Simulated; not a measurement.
This concerns the formation energy of CuC6 (Amm2) from the elements. Reaction: Cu (fcc) + 6 C (graphite) → CuC6 (Amm2). Negative: the products are lower in energy. The value is per atom of the solid.

CuC6 (Amm2), 7 atoms in the cell; this is a structure built by hand that this text hasn't matched to a measured one; spin state with PBE: run without spin, k-point mesh 10×10×10 on the run's own vectors.
```
CELL_PARAMETERS angstrom
      4.08965     0.00000     0.00000
      0.00000     3.73681     2.16365
      0.00000    -3.73681     2.16365
ATOMIC_POSITIONS crystal
  C  0.00000 0.96751 0.96751
  C  0.00000 0.62642 0.96496
  C  0.00000 0.29796 0.63032
  C  0.00000 0.96496 0.62642
  C  0.00000 0.63032 0.29796
  C  0.00000 0.30327 0.30327
  Cu 0.50000 0.89376 0.89376
```

Cu (fcc, Fm-3m), 1 atom in the cell; spin state with PBE: run without spin, k-point mesh 28×28×28 on the run's own vectors. Conventional cell: a = b = c = 3.563 Å, α = β = γ = 90.00°.

C (graphite, P6₃/mmc), 4 atoms in the cell, k-point mesh 18×18×6 on the run's own vectors. Conventional cell: a = 2.465 Å, b = 2.465 Å, c = 6.742 Å, α = 90.00°, β = 90.00°, γ = 120.00°.

Computed with an electronic-structure code (plane waves, PAW), the program's default PAW set, cutoff 420 eV, 500 eV for r2SCAN. The structures are at rest with PBE+D3(BJ); other levels are single points on them. Neutral cells; Fermi-Dirac smearing of at most 0.10 eV in the solids, energies taken to zero width. The lattices are those relaxed with PBE+D3(BJ), so at other levels the solids can be strained, which adds to the spread. A dispersion term (D3(BJ), or D4 for r2SCAN) was computed beside these levels and is taken off wherever the name lacks it. Static lattices, no vibrational contributions. No structure search was made; lower ones may exist.

**Question.** Give the value at the level r2SCAN+D4.

**Answer.** 0.41 eV/atom, for Cu (fcc) + 6 C (graphite) → CuC6 (Amm2).

**Question.** How does the value move with the functional?

**Answer.** 
| Method | value (eV/atom) | less r2SCAN+D4 |
|---|---|---|
| PBE | 0.39 | -0.02 |
| r2SCAN | 0.40 | -0.01 |

The levels span only 0.02 eV/atom, too little to tell them apart.

The program is a quantum-chemistry and plane-wave code.
